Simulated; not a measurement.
Take KTlS2 (space group R-3m, No. 166; a = 3.984 Å, c = 21.707 Å (hexagonal axes); a hypothetical phase, not in the database extracts checked) as the base. Axes: x lies along a and z along c of the hexagonal cell.

It is then changed as follows: uniaxial strain ε_zz = +1.45 %, all other strain components held at zero, atoms relaxed at fixed cell.

All numbers come from PBEsol (PAW, no SOC).

Base, band edges from the VBM (valence, conduction): Γ -0.13, 0.89; F -0.22, 1.11; S₂ -0.49, 2.00; S₀ -0.49, 2.00; L -0.10, 1.61; H₀ -0.50, 2.00; H₂ -0.50, 2.00; T 0.00, 1.82 eV.

### Question
Give the band edges at the high-symmetry points of the new zone, measured from its valence-band maximum.

### Answer
```
point  valence edge (eV)  conduction edge (eV)
-----  -----------------  --------------------
Γ                  -0.11                  0.85
T                   0.00                  1.77
H₂                 -0.53                  1.95
H₀                 -0.53                  1.95
L                  -0.11                  1.55
S₀                 -0.52                  1.95
S₂                 -0.52                  1.95
F                  -0.22                  1.08
```

The gap is 0.85 eV, indirect, T → Γ.

With Tl present, leaving out spin-orbit coupling can change the band edges. Whether these cells are dynamically stable was not tested.
